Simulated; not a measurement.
The structure below was relaxed with r2SCAN+rVV10, no spin-orbit coupling, earlier PAW set.

Space group Pnma (No. 62); a = 10.002 Å, b = 3.008 Å, c = 4.029 Å, α = β = γ = 90.00°

```
atom  site  symmetry       x       y       z
----  ----  --------  ------  ------  ------
C       4c       .m.  0.1701  0.2500  0.0073
Se      4c       .m.  0.1481  0.7500  0.3065
```

**Question.** Write out a cell with all atoms.

**Answer.** 
```cif
data_C4Se4
_chemical_formula_sum 'C4 Se4'
_space_group_name_H-M_alt 'P 1'
_space_group_IT_number 1
_cell_length_a 10.00246
_cell_length_b 3.00776
_cell_length_c 4.02925
_cell_angle_alpha 90.000
_cell_angle_beta 90.000
_cell_angle_gamma 90.000
loop_
_space_group_symop_operation_xyz
  'x, y, z'
loop_
_atom_site_label
_atom_site_type_symbol
_atom_site_fract_x
_atom_site_fract_y
_atom_site_fract_z
_atom_site_occupancy
C1 C 0.17008 0.25000 0.00733 1
C2 C 0.32992 0.75000 0.50733 1
C3 C 0.82992 0.75000 0.99267 1
C4 C 0.67008 0.25000 0.49267 1
Se1 Se 0.85190 0.25000 0.69353 1
Se2 Se 0.64810 0.75000 0.19353 1
Se3 Se 0.14810 0.75000 0.30647 1
Se4 Se 0.35190 0.25000 0.80647 1
```
This is the conventional cell.

Stability against distortions was not tested. The cell was made from SnSe by this change: Sn → C; the result is a hypothetical phase, not in the database extracts checked. SeC changed shape or symmetry markedly on relaxing and may have left the parent's structure type.
